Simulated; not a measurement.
V2O3: pressure series

Start from V$_{2}$O$_{3}$ in the corundum structure (space group R-3c, No. 167; a = 4.973 Å, c = 14.009 Å (hexagonal axes); ferromagnetic).

Cell and atoms are relaxed at each pressure.

Level of theory: r2SCAN (PAW, no SOC).

Notes on the quantities. enthalpy: H = E + PV relative to the base's energy.

| variant | largest site moment | shortest interatomic distance | enthalpy |
|---|---|---|---|
| base | 1.54 μB | 1.969 Å | – |
| pressure 0.3 GPa | 1.54 μB | 1.969 Å | +0.02 eV/atom |
| pressure 0.7 GPa | 1.54 μB | ? | +0.04 eV/atom |
| pressure 1.5 GPa | 1.54 μB | 1.965 Å | +0.09 eV/atom |
| pressure 3 GPa | 1.53 μB | 1.961 Å | +0.19 eV/atom |
| pressure 5 GPa | 1.53 μB | ? | +0.31 eV/atom |

What belongs in the blanks?


- pressure 0.7 GPa, shortest interatomic distance: 1.967 Å
- pressure 5 GPa, shortest interatomic distance: 1.955 Å

The magnetic state is the one reached from the starting moments; the real material's order can differ, and small cells can't hold many antiferromagnetic ones. Load acts through the strain it causes; cell and atoms are relaxed under it. No phonon test of stability was made. No other phases were tried under pressure. No Hubbard U is applied, and correlation can decide whether such a compound is a metal.
